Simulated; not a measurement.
Results of BLYP (plane waves, PAW) for antifluorite Li2Se.

Settings: plane-wave cutoff 520 eV, 10×10×10 k mesh, Fermi–Dirac smearing 0.01 eV, scalar-relativistic PAW data made under PBE.

Cell (measured lattice):

```xyz
3
Lattice="0.0000 3.0010 3.0010 3.0010 0.0000 3.0010 3.0010 3.0010 0.0000" Properties=species:S:1:pos:R:3 pbc="T T T"
Li     1.5005     1.5005     1.5005
Li     4.5014     4.5014     4.5014
Se     0.0000     0.0000     0.0000
```

### Question
Predict the band gap and smallest direct gap on the k points sampled.

### Answer

- band gap: 3.23 eV (indirect)
- smallest direct gap on the k points sampled: 3.61 eV

Note: cell and atoms aren't relaxed at this level (pressure 1.2 GPa).

Spin–orbit coupling is not included.

The computed numbers hold no vibrational or temperature effects.

Cost on a shared machine: around 7 core-seconds (rough).

The program is a quantum-chemistry and plane-wave code.
